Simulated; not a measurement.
ZnSe under load (space group I-4m2), PBEsol with spin-orbit coupling, rigid bands. Condition of this run: biaxial stress xx = yy = 2 GPa (compression positive) (the target of the relaxation). Band gap 1.11 eV, N_c = 7.90e17 cm⁻³ and N_v = 6.64e18 cm⁻³ at 300 K, conductivity masses along x (a = (0.00, 2.75, 2.89) Å; b = (2.75, 0.00, 2.89) Å; c = (2.75, 2.75, 0.00) Å) of 0.101 mₑ (electrons) and 0.423 mₑ (holes). Take k_BT = 0.02585 eV.

Problem. What built-in voltage has an abrupt junction with N_A = 1e16 and N_D = 1e17 cm⁻³, all dopants ionised?

Solution. V_bi = E_g/e − (k_BT/e) ln(N_c N_v/(N_A N_D)) = 1.11 − 0.02585 × 8.57 = 0.89 V, for the computed gap.

Problem. A film of it is 8 nm thick, with its normal along the direction named. Estimate the confinement energies in an infinite well.

Solution. ħ²π²/(2m t²) = 0.376 eV·nm²/(m/mₑ × t²) gives 58.2 meV for electrons and 13.9 meV for holes, so the gap would widen to about 1.18 eV. Finite barriers and nonparabolic bands lower this, and with several valleys or bands the heaviest mass along the normal sets the lowest level, not this average.

Problem. Find the intrinsic carrier density and the intrinsic Fermi level.

Solution. n_i = √(N_c N_v) exp(−E_g/2k_BT) = 2.29e18 × exp(−21.47) = 1.1e9 cm⁻³. The level lies (k_BT/2) ln(N_v/N_c) = 28 meV from mid-gap (positive towards the conduction band). Each 0.1 eV added to the gap lowers n_i by a factor of 6.9.

Rigid bands with the computed gap; masses take one relaxation time for all states.
